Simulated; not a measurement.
Cell and atoms of liquid or glassy (it is in mid-quench) carbon (C80): The frame is taken from the quench, at a set temperature of 3262 K (mean kinetic temperature of the ramp that ends there 3483 K), run with the CHGNet potential and a short-range wall. The volume is set by the preparation, not predicted. It is a model cell: composition and starting density were chosen by hand, and all elements were melted together. Levels lie close to the Fermi energy in this frame, and no moments were tried. The stretch lasted under a few ps.

```yaml
crystal:
  lattice:
    - [8.94571, 0.00000, 0.00000]
    - [0.00000, 8.94571, 0.00000]
    - [0.00000, 0.00000, 8.94571]
  atoms:
    - { symbol: C, position: [0.53996, 0.29746, 0.41286] }
    - { symbol: C, position: [0.51001, 0.53440, 0.37720] }
    - { symbol: C, position: [0.62571, 0.33138, 0.74269] }
    - { symbol: C, position: [0.97737, 0.82031, 0.63182] }
    - { symbol: C, position: [0.96013, 0.28868, 0.46489] }
    - { symbol: C, position: [0.23739, 0.73670, 0.33248] }
    - { symbol: C, position: [0.84175, 0.37989, 0.55469] }
    - { symbol: C, position: [0.14229, 0.60147, 0.76533] }
    - { symbol: C, position: [0.56420, 0.64160, 0.27186] }
    - { symbol: C, position: [0.74734, 0.49189, 0.52012] }
    - { symbol: C, position: [0.55216, 0.09164, 0.91580] }
    - { symbol: C, position: [0.51535, 0.13482, 0.68215] }
    - { symbol: C, position: [0.66078, 0.58126, 0.85068] }
    - { symbol: C, position: [0.52725, 0.98771, 0.77637] }
    - { symbol: C, position: [0.92598, 0.32809, 0.21917] }
    - { symbol: C, position: [0.18906, 0.33370, 0.25773] }
    - { symbol: C, position: [0.95553, 0.70189, 0.22991] }
    - { symbol: C, position: [0.86997, 0.17395, 0.18996] }
    - { symbol: C, position: [0.31724, 0.64569, 0.71880] }
    - { symbol: C, position: [0.34105, 0.85553, 0.30784] }
    - { symbol: C, position: [0.20344, 0.69392, 0.04774] }
    - { symbol: C, position: [0.87628, 0.67938, 0.64858] }
    - { symbol: C, position: [0.25095, 0.39920, 0.45364] }
    - { symbol: C, position: [0.26667, 0.86706, 0.92046] }
    - { symbol: C, position: [0.07750, 0.65044, 0.92159] }
    - { symbol: C, position: [0.47882, 0.26879, 0.27964] }
    - { symbol: C, position: [0.37780, 0.75931, 0.81031] }
    - { symbol: C, position: [0.05630, 0.07665, 0.67820] }
    - { symbol: C, position: [0.37946, 0.35606, 0.86789] }
    - { symbol: C, position: [0.72060, 0.59663, 0.13731] }
    - { symbol: C, position: [0.81952, 0.07701, 0.28952] }
    - { symbol: C, position: [0.46408, 0.15399, 0.17313] }
    - { symbol: C, position: [0.89909, 0.85943, 0.47660] }
    - { symbol: C, position: [0.13653, 0.93562, 0.85692] }
    - { symbol: C, position: [0.99255, 0.14109, 0.52800] }
    - { symbol: C, position: [0.35659, 0.53087, 0.43172] }
    - { symbol: C, position: [0.75094, 0.29913, 0.66434] }
    - { symbol: C, position: [0.40578, 0.89500, 0.72793] }
    - { symbol: C, position: [0.27877, 0.53892, 0.03916] }
    - { symbol: C, position: [0.88269, 0.29701, 0.99210] }
    - { symbol: C, position: [0.03060, 0.30442, 0.32986] }
    - { symbol: C, position: [0.12234, 0.73517, 0.20314] }
    - { symbol: C, position: [0.43323, 0.88467, 0.42900] }
    - { symbol: C, position: [0.61224, 0.58392, 0.01433] }
    - { symbol: C, position: [0.12350, 0.36335, 0.52953] }
    - { symbol: C, position: [0.26641, 0.65482, 0.45403] }
    - { symbol: C, position: [0.67105, 0.09425, 0.03049] }
    - { symbol: C, position: [0.87689, 0.63062, 0.12315] }
    - { symbol: C, position: [0.05197, 0.17267, 0.79520] }
    - { symbol: C, position: [0.44550, 0.58251, 0.04697] }
    - { symbol: C, position: [0.38360, 0.83573, 0.59163] }
    - { symbol: C, position: [0.48560, 0.69851, 0.16212] }
    - { symbol: C, position: [0.57682, 0.49238, 0.74119] }
    - { symbol: C, position: [0.35445, 0.09533, 0.06697] }
    - { symbol: C, position: [0.42245, 0.49866, 0.76866] }
    - { symbol: C, position: [0.16593, 0.30156, 0.07129] }
    - { symbol: C, position: [0.65929, 0.03386, 0.30573] }
    - { symbol: C, position: [0.92480, 0.45839, 0.76988] }
    - { symbol: C, position: [0.59562, 0.05524, 0.16763] }
    - { symbol: C, position: [0.96715, 0.29352, 0.85823] }
    - { symbol: C, position: [0.79004, 0.18473, 0.05390] }
    - { symbol: C, position: [0.92137, 0.00592, 0.39419] }
    - { symbol: C, position: [0.19416, 0.14360, 0.03723] }
    - { symbol: C, position: [0.33615, 0.95201, 0.03933] }
    - { symbol: C, position: [0.57889, 0.99289, 0.42105] }
    - { symbol: C, position: [0.57411, 0.13445, 0.52256] }
    - { symbol: C, position: [0.29814, 0.71715, 0.58472] }
    - { symbol: C, position: [0.27309, 0.37583, 0.98238] }
    - { symbol: C, position: [0.32437, 0.32144, 0.34939] }
    - { symbol: C, position: [0.01281, 0.92571, 0.74567] }
    - { symbol: C, position: [0.52409, 0.22797, 0.81571] }
    - { symbol: C, position: [0.77801, 0.65435, 0.51286] }
    - { symbol: C, position: [0.00228, 0.33897, 0.08969] }
    - { symbol: C, position: [0.62534, 0.43084, 0.43044] }
    - { symbol: C, position: [0.84844, 0.74836, 0.36582] }
    - { symbol: C, position: [0.11081, 0.07558, 0.91731] }
    - { symbol: C, position: [0.92376, 0.63636, 0.97089] }
    - { symbol: C, position: [0.05713, 0.47328, 0.69411] }
    - { symbol: C, position: [0.38348, 0.83975, 0.15176] }
    - { symbol: C, position: [0.83765, 0.59822, 0.82056] }
```

Computed with PBE-D3(BJ), scalar-relativistic without spin-orbit coupling (plane waves to 420 eV, PAW). Sampling: one k-point at (1/4, 1/4, 1/4); Fermi-Dirac width 0.1 eV; no spin polarisation. One k-point is coarse where levels lie close to the Fermi energy, as here: forces can move by some tenths of an eV/Å on a denser mesh.

**Question.** What static pressure (without the ions' kinetic part) does the frame have on this sampling and cutoff?

**Answer.** -4.9 kbar

**Question.** Predict the force on each atom.

**Answer.** 
```json
[
 {"atom": "C1", "Fx": "8.18", "Fy": "-4.04", "Fz": "5.36"},
 {"atom": "C2", "Fx": "0.86", "Fy": "3.21", "Fz": "-0.97"},
 {"atom": "C3", "Fx": "2.42", "Fy": "2.72", "Fz": "0.58"},
 {"atom": "C4", "Fx": "-5.73", "Fy": "-1.95", "Fz": "-1.69"},
 {"atom": "C5", "Fx": "3.96", "Fy": "1.00", "Fz": "7.68"},
 {"atom": "C6", "Fx": "-3.88", "Fy": "3.67", "Fz": "-5.21"},
 {"atom": "C7", "Fx": "0.54", "Fy": "-4.36", "Fz": "2.33"},
 {"atom": "C8", "Fx": "-0.60", "Fy": "-2.21", "Fz": "1.42"},
 {"atom": "C9", "Fx": "3.75", "Fy": "-3.64", "Fz": "2.97"},
 {"atom": "C10", "Fx": "-4.10", "Fy": "2.68", "Fz": "-4.76"},
 {"atom": "C11", "Fx": "1.24", "Fy": "0.01", "Fz": "-3.25"},
 {"atom": "C12", "Fx": "1.45", "Fy": "-4.92", "Fz": "-2.91"},
 {"atom": "C13", "Fx": "2.28", "Fy": "-0.63", "Fz": "0.92"},
 {"atom": "C14", "Fx": "-2.23", "Fy": "4.38", "Fz": "-0.80"},
 {"atom": "C15", "Fx": "2.35", "Fy": "-2.95", "Fz": "2.08"},
 {"atom": "C16", "Fx": "-1.28", "Fy": "-3.17", "Fz": "-0.08"},
 {"atom": "C17", "Fx": "2.19", "Fy": "1.83", "Fz": "4.06"},
 {"atom": "C18", "Fx": "-3.86", "Fy": "3.20", "Fz": "0.06"},
 {"atom": "C19", "Fx": "-3.64", "Fy": "-5.52", "Fz": "6.12"},
 {"atom": "C20", "Fx": "1.34", "Fy": "-0.25", "Fz": "1.06"},
 {"atom": "C21", "Fx": "-5.65", "Fy": "-2.51", "Fz": "0.13"},
 {"atom": "C22", "Fx": "-0.79", "Fy": "3.23", "Fz": "0.35"},
 {"atom": "C23", "Fx": "3.50", "Fy": "1.89", "Fz": "5.24"},
 {"atom": "C24", "Fx": "-0.59", "Fy": "-2.43", "Fz": "-0.26"},
 {"atom": "C25", "Fx": "1.01", "Fy": "-0.09", "Fz": "0.85"},
 {"atom": "C26", "Fx": "-7.43", "Fy": "-0.79", "Fz": "-2.05"},
 {"atom": "C27", "Fx": "-1.51", "Fy": "3.60", "Fz": "5.40"},
 {"atom": "C28", "Fx": "-4.91", "Fy": "1.70", "Fz": "-6.45"},
 {"atom": "C29", "Fx": "0.22", "Fy": "0.91", "Fz": "-2.30"},
 {"atom": "C30", "Fx": "-3.50", "Fy": "0.33", "Fz": "0.18"},
 {"atom": "C31", "Fx": "0.17", "Fy": "-4.83", "Fz": "5.68"},
 {"atom": "C32", "Fx": "-0.38", "Fy": "-1.40", "Fz": "0.80"},
 {"atom": "C33", "Fx": "3.97", "Fy": "4.46", "Fz": "-3.36"},
 {"atom": "C34", "Fx": "-1.27", "Fy": "-1.41", "Fz": "1.17"},
 {"atom": "C35", "Fx": "-0.64", "Fy": "-6.17", "Fz": "-0.40"},
 {"atom": "C36", "Fx": "-0.06", "Fy": "-2.84", "Fz": "0.88"},
 {"atom": "C37", "Fx": "0.96", "Fy": "-1.13", "Fz": "-0.04"},
 {"atom": "C38", "Fx": "5.87", "Fy": "-2.03", "Fz": "2.53"},
 {"atom": "C39", "Fx": "6.26", "Fy": "2.49", "Fz": "-0.52"},
 {"atom": "C40", "Fx": "3.66", "Fy": "-0.52", "Fz": "-4.06"},
 {"atom": "C41", "Fx": "2.53", "Fy": "2.55", "Fz": "-4.55"},
 {"atom": "C42", "Fx": "-0.46", "Fy": "-2.98", "Fz": "1.12"},
 {"atom": "C43", "Fx": "3.00", "Fy": "3.87", "Fz": "2.47"},
 {"atom": "C44", "Fx": "1.55", "Fy": "-1.80", "Fz": "-3.48"},
 {"atom": "C45", "Fx": "-2.36", "Fy": "3.60", "Fz": "5.74"},
 {"atom": "C46", "Fx": "-2.07", "Fy": "-1.09", "Fz": "-1.01"},
 {"atom": "C47", "Fx": "-2.40", "Fy": "-0.48", "Fz": "-0.65"},
 {"atom": "C48", "Fx": "-4.15", "Fy": "0.11", "Fz": "-3.48"},
 {"atom": "C49", "Fx": "-1.14", "Fy": "2.27", "Fz": "6.04"},
 {"atom": "C50", "Fx": "0.57", "Fy": "1.30", "Fz": "1.34"},
 {"atom": "C51", "Fx": "1.42", "Fy": "6.27", "Fz": "-8.62"},
 {"atom": "C52", "Fx": "-6.87", "Fy": "4.68", "Fz": "-5.88"},
 {"atom": "C53", "Fx": "-0.73", "Fy": "0.78", "Fz": "2.63"},
 {"atom": "C54", "Fx": "-3.63", "Fy": "5.15", "Fz": "1.29"},
 {"atom": "C55", "Fx": "-1.26", "Fy": "-1.78", "Fz": "0.41"},
 {"atom": "C56", "Fx": "-0.84", "Fy": "-0.26", "Fz": "3.85"},
 {"atom": "C57", "Fx": "4.77", "Fy": "-0.11", "Fz": "-6.75"},
 {"atom": "C58", "Fx": "-0.65", "Fy": "-4.70", "Fz": "-0.13"},
 {"atom": "C59", "Fx": "-0.91", "Fy": "0.12", "Fz": "0.05"},
 {"atom": "C60", "Fx": "-2.85", "Fy": "1.41", "Fz": "-4.87"},
 {"atom": "C61", "Fx": "1.20", "Fy": "0.34", "Fz": "-0.73"},
 {"atom": "C62", "Fx": "0.55", "Fy": "1.25", "Fz": "6.63"},
 {"atom": "C63", "Fx": "0.76", "Fy": "-0.38", "Fz": "-1.32"},
 {"atom": "C64", "Fx": "2.48", "Fy": "-8.13", "Fz": "0.47"},
 {"atom": "C65", "Fx": "-5.81", "Fy": "0.50", "Fz": "6.86"},
 {"atom": "C66", "Fx": "-2.19", "Fy": "0.23", "Fz": "0.85"},
 {"atom": "C67", "Fx": "0.02", "Fy": "-1.45", "Fz": "-0.77"},
 {"atom": "C68", "Fx": "1.15", "Fy": "4.75", "Fz": "-1.64"},
 {"atom": "C69", "Fx": "-2.21", "Fy": "-2.95", "Fz": "-8.38"},
 {"atom": "C70", "Fx": "4.48", "Fy": "-0.37", "Fz": "-3.93"},
 {"atom": "C71", "Fx": "-2.35", "Fy": "2.52", "Fz": "0.29"},
 {"atom": "C72", "Fx": "3.96", "Fy": "-2.39", "Fz": "0.91"},
 {"atom": "C73", "Fx": "-1.83", "Fy": "1.41", "Fz": "-4.62"},
 {"atom": "C74", "Fx": "-2.79", "Fy": "0.48", "Fz": "0.84"},
 {"atom": "C75", "Fx": "1.98", "Fy": "-1.38", "Fz": "4.33"},
 {"atom": "C76", "Fx": "1.57", "Fy": "2.85", "Fz": "1.84"},
 {"atom": "C77", "Fx": "3.33", "Fy": "-0.19", "Fz": "-4.00"},
 {"atom": "C78", "Fx": "6.23", "Fy": "3.99", "Fz": "-2.37"},
 {"atom": "C79", "Fx": "3.31", "Fy": "-0.20", "Fz": "0.88"},
 {"atom": "C80", "Fx": "-1.48", "Fy": "-1.28", "Fz": "-0.43"}
]
```
(forces in eV/Å)
